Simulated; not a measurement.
```
CELL_PARAMETERS angstrom
      3.78232     0.00000     0.00000
     -1.89116     3.27559     0.00000
      0.00000     0.00000    42.70144
ATOMIC_POSITIONS crystal
  La 0.00000 0.00000 0.99959
  La 0.33333 0.66667 0.07112
  La 0.00000 0.00000 0.14286
  La 0.33333 0.66667 0.21459
  La 0.00000 0.00000 0.28612
  La 0.33333 0.66667 0.35767
  La 0.66667 0.33333 0.42804
  La 0.00000 0.00000 0.49959
  La 0.66667 0.33333 0.57112
  La 0.00000 0.00000 0.64286
  La 0.66667 0.33333 0.71459
  La 0.00000 0.00000 0.78612
  La 0.66667 0.33333 0.85767
  La 0.33333 0.66667 0.92804
```

Method: PBE (plane waves to 420 eV, PAW). Scalar-relativistic, without spin–orbit coupling. Its k-point mesh 27×27×3, Fermi–Dirac width 0.1 eV.

Question: This stack holds a planar fault. Which, and at what energy?

Answer: 2 × I2 fault in 2H of La (in a parent form that need not be the stable one), layers hhhhhcchhhhhcc; about -85 mJ/m² each.
